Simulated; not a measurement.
# (GaAs)3/(InP)1 zinc blende (110) superlattice on Ge (the substrate's cell is 0.3 % off cubic on its mesh, so the two in-plane strains differ)

A (110) superlattice of 3 layers of GaAs and 1 of InP (both in the zinc blende type), in-plane lattice that of Ge; the cell holds Ga3As3In1P1; the substrate's cell, relaxed on its own mesh, departs from cubic by 0.3 %.

All values below come from PBE (plane waves to 420 eV, PAW). No spin–orbit coupling; PBE gaps are too small against experiment. Its k-point mesh 8×6×4, Fermi–Dirac width 0.01 eV.

period: 8.22 Å
in-plane lattice vector: 4.078 Å
strain of bulk GaAs held on this lattice, in plane and along the normal: +0.37 and +0.09 %, then -0.12 %
strain of bulk InP held on this lattice, in plane and along the normal: -3.23 and -3.50 %, then +2.58 %
PBE gap of the superlattice over the mesh and listed points off it: 0.24 eV

```
CELL_PARAMETERS angstrom
      4.07765     0.00000     0.00000
      0.00000     5.75065     0.00000
      0.00000     0.00000     8.21937
ATOMIC_POSITIONS crystal
  Ga 0.00000 0.99529 0.99683
  As 0.50000 0.24061 0.00449
  Ga 0.50000 0.49348 0.24617
  As 0.00000 0.74202 0.24617
  Ga 0.00000 0.99529 0.49552
  As 0.50000 0.24061 0.48786
  In 0.50000 0.51328 0.74617
  P  0.00000 0.77940 0.74617
```
